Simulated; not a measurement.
**A computed series for KNbO3: element substitutions**

Base system: KNbO3 in the cubic perovskite structure (space group Pm-3m, No. 221).

```
KNbO3
1.0
    3.98649     0.00000     0.00000
    0.00000     3.98649     0.00000
    0.00000     0.00000     3.98649
K Nb O
1 1 3
Direct
  0.00000   0.00000   0.00000
  0.50000   0.50000   0.50000
  0.00000   0.50000   0.50000
  0.50000   0.50000   0.00000
  0.50000   0.00000   0.50000
```

Each row replaces one element on all its sites; cell and atoms are relaxed.

Method: PBEsol, scalar-relativistic without spin-orbit coupling.

```tsv
variant	band gap	volume per atom
base	1.53 eV	12.67 Å³
Nb → Ta	2.14 eV	12.66 Å³
O → Se	zero	25.81 Å³
Nb → Be	zero	10.13 Å³
```

Other magnetic orders, which the real material may have, were not ruled out. With Ta present, leaving out spin-orbit coupling can change the band edges. Stability against distortions was not tested. As relaxed here, KNbSe3 and KBeO3 are hypothetical phases, not in the database extracts checked. Spin-polarised in the final run: KBeO3; the other runs are not. Many cubic perovskites are stable only at high temperature; tilts and polar distortions were not tested. KNbSe3 has a high density of states at the Fermi level and may be magnetic at this level. This is not the structure that KNbO3 has at room temperature and ambient pressure.
